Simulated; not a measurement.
Take PbSe in the rock salt structure (space group Fm-3m, No. 225; a = 6.178 Å) as the base. Axes: x, y, z lie along the cube axes.

Method: r2SCAN/PAW, without spin-orbit coupling.

A first run, uniaxial strain ε_zz = +1.87 %, gives secant values C11 ≈ 110 GPa and C12 ≈ 13 GPa from its stress. A second run applies isotropic strain +0.93 %.

Question: What does linear elasticity predict for the bulk modulus −ΔP/(ΔV/V₀) in the second run, and what does the run give?

Answer: Linear elasticity: (C11 + 2 C12)/3 = 45 GPa. The run gives 48 GPa; the small difference comes from the rounding of C11 and C12 as well as from nonlinear terms at these strains and numerical noise.

No phonon test of stability was made.
